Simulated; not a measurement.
The (10-1) surface of monoclinic HfO2 in its 1x1 cell (cut with top plane O, bottom plane O), outermost plane spacing 0.61 Å in the ideal cut

All values below come from r2SCAN, at the PBE geometry (plane waves to 500 eV, PAW).

Model: 36-atom slab, Hf12O24, 11.8 Å thick at the start, 5x4x1 mesh, Fermi-Dirac 0.025 eV, dipole correction, single point; on the structure that PBE left under its start's symmetry; no spin, no spin-orbit, no U.

```
Item                                                                                          Value
-------------------------------------------------------------------  ------------------------------
surface energy (mean of both faces)                                                      1.62 J/m^2
ionisation potential (bulk valence edge below the top vacuum level)                         6.98 eV
electron affinity (the ionisation potential less the bulk band gap)                         2.44 eV
cost                                                                 around 15 core-minutes (rough)
```
